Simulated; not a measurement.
**A computed series for TiZnO3: response to strain**

The reference is TiZnO3 (space group R3c, No. 161; a cell from a computed database, its experimental status unchecked).

```
CELL_PARAMETERS angstrom
      2.53548     1.46386     4.57215
     -2.53548     1.46386     4.57215
      0.00000    -2.92772     4.57215
ATOMIC_POSITIONS crystal
  Ti 0.50024 0.50024 0.50024
  Ti 0.00024 0.00024 0.00024
  Zn 0.77995 0.77995 0.77995
  Zn 0.27995 0.27995 0.27995
  O  0.86362 0.21983 0.60687
  O  0.21983 0.60687 0.86362
  O  0.60687 0.86362 0.21983
  O  0.36362 0.10687 0.71983
  O  0.71983 0.36362 0.10687
  O  0.10687 0.71983 0.36362
```

Cartesian axes are those of the cell as printed.

Strains are applied to the cell and any free atomic positions relax; under biaxial strain the out-of-plane vector relaxes too.

Calculations: PBEsol (plane waves to 420 eV, PAW, spin-orbit coupling left out).

Notes on the quantities. energy relative to the base: free energy F.

| change | band gap | volume per atom | gap character | energy relative to the base |
|---|---|---|---|---|
| base | 2.89 eV | 10.18 Å³ | indirect, Γ → S₀ | 0 meV/atom |
| biaxial strain −0.72 %, plane normal [001], relaxed out of plane | [?] | [?] | indirect, Γ → S₀ | [?] |
| uniaxial strain ε_yy = −0.95 % | 2.87 eV | 10.09 Å³ | indirect, Γ → k = (0, 3/8, -3/8) in the run's primitive reciprocal basis | +1.0 meV/atom |
| tensor shear ε_xz = −1.80 % | 2.87 eV | 10.18 Å³ | direct at Γ | +2.7 meV/atom |

**Question.** Some entries are withheld; estimate them.

**Answer.** 
- biaxial strain −0.72 %, plane normal [001], relaxed out of plane, band gap: 2.88 eV
- biaxial strain −0.72 %, plane normal [001], relaxed out of plane, volume per atom: 10.11 Å³
- biaxial strain −0.72 %, plane normal [001], relaxed out of plane, energy relative to the base: +1.3 meV/atom

No phonon test of stability was made. The final runs are not spin-polarised. k-point labels follow each cell's own Brillouin zone.

The program is a quantum-chemistry and plane-wave code.
